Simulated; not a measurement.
## Ladder of methods for the magnetic moment of B20 (FeSi-type) MnSi

Reference value: 0.4 μB (measured, temperature not stated, ordered moment per Mn, long-wavelength helimagnet; as tabulated in Jeong and Pickett (2004), arXiv:cond-mat/0403442).

| level (code) | value (μB) | cell (Å³/atom) |
|---|---|---|
| LDA | [?] | 10.85 |
| BLYP | [?] | 11.85 |
| PBE | 0.98 | 11.52 |
| PBEsol | 0.90 | 11.17 |
| RPBE | 1.02 | 11.85 |
| r²SCAN | 2.19 | 11.83 |
| HSE06 | 1.16 | 11.17 |
| PBE0 | 1.16 | 11.14 |

Question: Some entries are withheld; supply them.

Answer: 
- LDA, value (μB): 0.64
- BLYP, value (μB): 0.99

Differences against the reference: LDA +0.24 μB, BLYP +0.59 μB, PBE +0.58 μB, PBEsol +0.50 μB, RPBE +0.62 μB, r²SCAN +1.79 μB, HSE06 +0.76 μB, PBE0 +0.76 μB.

Closest of the ranked levels: LDA (+0.24 μB). Among them r²SCAN (+1.79 μB) misses by most. All 8 levels lie above the reference. A very large miss is first of all the level's own, though another phase or state, or a fault of the measured value, is possible (r²SCAN).

Computed moments are spin moments: for ferromagnetic elements the cell's total per atom, else within a sphere about the site; measured ones can hold an orbital part. Other magnetic orders were not compared. Spin-polarised runs: LDA (parallel moments), BLYP (parallel moments), PBE (parallel moments), PBEsol (parallel moments), RPBE (parallel moments), r²SCAN (parallel moments), HSE06 (parallel moments), PBE0 (parallel moments). Values are at the level's own relaxed cell; BLYP at the measured cell (atoms relaxed with PBEsol); RPBE at the measured cell (atoms relaxed with PBEsol). Cutoffs and k meshes differ between the levels. The program's density-functional and Hartree–Fock values are scalar-relativistic unless marked +SOC, with PAW data made under PBE.

Differences are worked out from the printed values.
